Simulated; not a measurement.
A computed series for TiO2: pressure series

The reference is TiO₂ in the anatase structure (space group I4_1/amd, No. 141; a = 3.799 Å, c = 9.701 Å).

Cell and atoms are relaxed at each pressure.

Levels (PAW): PBE (420 eV, scalar-relativistic without spin-orbit coupling); r2SCAN (500 eV, no spin-orbit coupling).

The base cell above is that of PBE; each level relaxes its own structures.

| case | band gap, PBE | band gap, r2SCAN |
|---|---|---|
| pressure −2 GPa | 2.13 eV | (withheld) |
| pressure −1 GPa | 2.13 eV | (withheld) |
| pressure 0.3 GPa | 2.13 eV | 2.53 eV |
| pressure 0.7 GPa | 2.12 eV | 2.53 eV |
| pressure 1.5 GPa | 2.12 eV | (withheld) |
| pressure 3 GPa | 2.11 eV | 2.52 eV |
| pressure 5 GPa | 2.10 eV | (withheld) |
| pressure 7.5 GPa | 2.08 eV | 2.49 eV |
| pressure 10 GPa | 2.06 eV | 2.47 eV |

What belongs in the blanks?


- pressure −2 GPa, band gap, r2SCAN: 2.53 eV
- pressure −1 GPa, band gap, r2SCAN: 2.53 eV
- pressure 1.5 GPa, band gap, r2SCAN: 2.52 eV
- pressure 5 GPa, band gap, r2SCAN: 2.50 eV

PBE lies below r2SCAN in every row, by 0.40 eV to 0.41 eV. Near ties aside, they put the cases in the same order.

Load acts through the strain it causes; cell and atoms are relaxed under it. No phonon test of stability was made. No other phases were tried under pressure. The final runs are not spin-polarised.
